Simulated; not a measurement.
The reference is ZnSe in the zinc blende structure (space group F-43m, No. 216; a = 5.634 Å).

Now apply this change: every Zn is replaced by Mg, then cell and atoms are relaxed.

Levels (PAW, earlier PAW set): PBEsol (420 eV, spin-orbit coupling left out); r2SCAN (500 eV, no spin-orbit coupling); HSE06 (420 eV, spin-orbit coupling left out); PBEsol+SOC (420 eV, noncollinear with spin-orbit coupling); HSE06+SOC (420 eV, noncollinear with spin-orbit coupling).

At the geometry relaxed with PBEsol, these levels gave the following band gaps, in shuffled order: (a) 2.39 eV, (b) 3.64 eV, (c) 2.52 eV, (d) 3.36 eV, (e) 3.51 eV.

### Question
Match each gap to its level.

### Answer
(a) PBEsol+SOC; (b) HSE06; (c) PBEsol; (d) r2SCAN; (e) HSE06+SOC.

Single points use the geometry relaxed with PBEsol. The spin-orbit shifts are approximate. No phonon test of stability was made. For MgSe in this form, whether it has been made was not checked. This is not the structure that MgSe has at room temperature and ambient pressure.
